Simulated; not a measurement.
# Si on the (0001) surface of wurtzite GaN (2x2 N adatom at H3; a constructed slab, bottom: 3 H on 4 bottom sites), one in a cell of 36 Å², started at the site 'over Ga at depth 1.1 Å #2'

Host crystal: wurtzite GaN, with a band gap (PBE, scalar-relativistic without spin-orbit coupling).

These are PBE (plane waves to 420 eV, PAW) values and carry that method's errors.

Set-up: 45 atoms, 13.4 Å thick at the start with caps and adatoms under the adsorbate (thin: gaps and levels are the slab's own); mesh 4x4x1; 0.01 eV smearing; dipole correction on; 23 atoms held, the rest relaxed; no symmetry held; spin-polarised, no spin-orbit, no U, no dispersion correction. Its gap by band count is narrow, 0.06 eV on this mesh, and the smearing reaches across it. The starting moment vanished. At the end it is bonded to Ga + N. In PBE it is, or lies within 0.03 eV of, the lowest of the starts that converged.

```json
{
 "energy_of_the_end_state_in_which_the_adsorbate_broke_or_entered_a_bond_of_the_host_against_an_atom_of_silicon": "142 meV",
 "change_of_the_step_from_the_bottom_to_the_top_vacuum_level_against_the_clean_slab": "-0.38 eV",
 "energy_released_by_relaxation": "1.73 eV",
 "height of the binding atom over the mean of the host atoms within 0.3 Å of the top one": "1.029 Å",
 "largest_move_of_a_host_atom": "0.83 Å",
 "caution": "the clean host was not checked against rearrangement in a larger or rattled cell",
 "note": "in the relaxation the adsorbate left its starting site by 1.1 Å"
}
```

A negative adsorption energy means that the adsorbate is more stable on the surface than in its reference.
